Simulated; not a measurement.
Worked example: self-consistent single point of SnO2 (P4_2/mnm, 6 atoms in the cell) in the unnamed code.

Method of the run: HSE06, PAW files made with PBE (plane waves; the unnamed code).

```
CELL_PARAMETERS angstrom
      4.71050     0.00000     0.00000
      0.00000     4.71050     0.00000
      0.00000     0.00000     3.17093
ATOMIC_POSITIONS crystal
  Sn 0.50000 0.50000 0.50000
  Sn 0.00000 0.00000 0.00000
  O  0.19403 0.80597 0.50000
  O  0.80597 0.19403 0.50000
  O  0.69403 0.69403 0.00000
  O  0.30597 0.30597 0.00000
```

Reference input (self-consistent single point, DFT, HSE06, plane waves, PAW files made with PBE): basis.ecutwfc = 420 eV; kpoints.mp_grid.grid = 3 3 5; hamiltonian.xc = hse06; hamiltonian.pseudopotentials = {kind: paw} (the program's default PAW files); scf.occupations.method = gaussian; scf.occupations.width = 0.01 eV. This run's input differs from it in these lines:

```diff
@@ -21,2 +21,3 @@
   occupations: { method: gaussian, width: 0.01 }
+  exx: { singularity: regularized }
 output:
```

Output (repeated stretches shortened):

```
   [... inner SCF lines left out ...]
SCF 1 stopped early in 5 iterations: F = -14317.948804 eV  dr2 = 1.40e-5
Functional: x = pbe(κ = 0.804, μ = 0.2195149727645171) + 0.25 (exact − pbe) at short range (hse, ω = 0.20786987370883472 Å⁻¹), c = pbe(β = 0.06672455060314922); HSE06 as pw.x's `hse` composes it (authors' and Libxc's form: `xc: wpbeh`)
Exchange kernel: α = 0.2500, screened, ω = 0.2079 Å⁻¹, Gygi–Baldereschi correction, v(0) = 1046.4261 eV·Å³, q-mesh 3×3×5, nearest image of the exchange supercell L = 14.13 Å, pair-density grid 30×30×20, without the augmentation charges, whose [...]
SCF 2 stopped early in 5 iterations: F = -14325.678396 eV  dr2 = 8.20e-6
hybrid outer 1: dexx = +2.433e-2 eV, tail = 1.18e-4 eV
Exchange kernel: α = 0.2500, screened, ω = 0.2079 Å⁻¹, Gygi–Baldereschi correction, v(0) = 1046.4261 eV·Å³, q-mesh 3×3×5, nearest image of the exchange supercell L = 14.13 Å, pair-density grid 30×30×20, without the augmentation charges, whose [...]
SCF 3 converged in 6 iterations: F = -14325.677588 eV  dr2 = 5.33e-10
hybrid outer 2: dexx = +2.340e-6 eV, tail = 3.83e-8 eV, Δε = 4.72e-3 eV (about 1.18e-4 eV left of the loop's levels), ΔF = 4.74e-4 eV/Å (tail 1.63e-4)
hybrid SCF converged: 2 outer / 11 inner (+5 warm-up), last move |dexx| = 2.34e-6 eV, tail = 3.83e-8 eV
Stability not checked (fock_operator)
Free energy (F): -14325.677588 eV
Frozen-core exchange: fock
Internal energy: -14325.677588 eV  (E = F + TS)
E sigma→0 (E₀):  -14325.677588 eV
Fermi energy:    10.086372 eV
--- Forces (eV/Å), atoms counted from 1 ---
  atom   1  Sn    -0.00000000    -0.00000000    -0.00000000
  atom   2  Sn    -0.00000000    -0.00000000    -0.00000000
  atom   3  O      0.03607709    -0.03607709    -0.00000000
  atom   4  O     -0.03607709     0.03607709     0.00000000
  atom   5  O      0.03607709     0.03607709    -0.00000000
  atom   6  O     -0.03607709    -0.03607709     0.00000000
--- Stress (GPa, compression-positive) ---
        5.202327       0.000000       0.000000
        0.000000       5.202327       0.000000
        0.000000       0.000000       5.747730
  P = ⅓ Tr σ = 5.3841 GPa (53.841 kbar)
  The stress holds the Pulay correction. Without it, at fixed plane waves, as pw.x and ABINIT print it: P = 5.1583 GPa
```

The run converged, with 16 iterations in all over 3 SCF loops. Against the reference run the pressure moves little (5.39 to 5.38 GPa), the largest force stays at 0.051 eV/Å and the gap on the mesh stays at 3.226 eV.

The starting cell comes from a database of computed structures (which also holds hypothetical and non-ambient phases and stackings), without a prior relaxation at this level. Its lattice was rescaled by a random factor within 2.5 % of one. With a pressure of about 5 GPa the cell is away from its equilibrium volume at this level. The unnamed code's pressure includes its estimate of the finite-basis (Pulay) stress.

Keys are those of the unnamed code.
